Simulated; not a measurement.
Carrier doping in PbTiO3

The parent structure is PbTiO3 (space group P4mm, No. 99).

```
PbTiO3
1.0
    3.84192     0.00000     0.00000
    0.00000     3.84192     0.00000
    0.00000     0.00000     4.48707
Ti Pb O
1 1 3
Cartesian
  1.92096   1.92096   2.13163
  0.00000   0.00000   0.10595
  1.92096   1.92096   3.87285
  1.92096   0.00000   1.66967
  0.00000   1.92096   1.66967
```

Carriers are added at fixed cell with a uniform background; the Fermi–Dirac width is that of 300 K.

The values are results of r2SCAN (plane waves to 500 eV, PAW, without spin-orbit coupling), not measurements.

For the base:

| Property | Result |
|---|---|
| Gap between the host's bands | 2.15 eV |

Task: The aim is a gap between the host's bands between 2.34 eV and 2.48 eV. Which of these changes reaches it?
(A) holes 3.0×10^21 cm⁻³
(B) electrons 1.0×10^22 cm⁻³
(C) holes 1.0×10^22 cm⁻³
(D) electrons 3.0×10^21 cm⁻³
(E) holes 7.0×10^21 cm⁻³

Result: D, electrons 3.0×10^21 cm⁻³. It gives 2.39 eV; holes 1.0×10^22 cm⁻³ gives 1.99 eV; holes 7.0×10^21 cm⁻³ gives 2.05 eV; holes 3.0×10^21 cm⁻³ gives 2.11 eV; electrons 1.0×10^22 cm⁻³ gives 2.81 eV. Changes not listed may reach it too

Charged cell with a jellium background: band edges are those of the host's band count, energies are not comparable with the neutral cell, and many-body gap narrowing is missing. With Pb present, leaving out spin-orbit coupling can change the band edges. Whether these cells are dynamically stable was not tested. The final runs are not spin-polarised.

The program is a code for electronic structure.
